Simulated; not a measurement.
Base system: Si in the diamond structure (space group Fd-3m, No. 227; a = 5.470 Å).

(Cell as relaxed with PBE.)

Levels (PAW): PBE (420 eV, spin-orbit coupling left out); PBEsol (420 eV, spin-orbit coupling left out).

Each level relaxes its own structure.

```tsv
base	PBE	PBEsol
volume per atom	20.46 Å³	20.05 Å³
lattice parameter a	547.0 pm	543.4 pm
band gap	0.61 eV	0.47 eV
```

Modification: every Si is replaced by Ge; the structure is relaxed again.

```
quantity                            PBE  PBEsol
-----------------------------  --------  ------
shortest interatomic distance  249.5 pm       …
band gap                           zero       …
```

Problem. Given the PBE results, estimate those of PBEsol.

Solution. 
- shortest interatomic distance, PBEsol: 245.8 pm
- band gap, PBEsol: zero

PBE's shortest interatomic distance lies 3.7 pm above PBEsol's (1.5 %); the two agree on the band gap. Neither level is exact; PBEsol is the comparison here, not a measurement.

No phonon test of stability was made. The zero or small gap of Ge can change with the level of theory.
